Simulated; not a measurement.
Base system: SnSe₂ in the CdI2 type structure (space group P-3m1, No. 164; a = 3.794 Å, c = 5.744 Å; layered, stacked along the Cartesian z axis). Axes: x lies along a and z along c of the hexagonal cell.

Computed with PBEsol-D3(BJ) (PAW; 420 eV plane waves; no spin-orbit coupling).

Before the change:

The shortest interatomic distance is 2.704 Å and the pressure comes out as 0.0 GPa. The band gap is zero.

The change: uniaxial strain ε_zz = −0.50 %, all other strain components held at zero, atoms relaxed at fixed cell.

Q: How does this affect the energy relative to the base?

A: The energy stays essentially unchanged.

Q: How does this affect the shortest interatomic distance?

A: The shortest interatomic distance is nearly the same (2.704 Å against 2.703 Å).

Q: How does this affect the pressure?

A: The pressure (mean of the normal stresses, compression positive) goes from zero to 0.2 GPa.

Q: Predict the new band gap.

A: The band gap stays zero.

The mesh was chosen for an insulator and is coarse for the gapless case. Whether these cells are dynamically stable was not tested. All final runs are without spin polarisation. Gaps under 0.05 eV, about the width of the smearing, are given as zero. A zero or small gap of SnSe2 can be the functional's error rather than a property of the material.
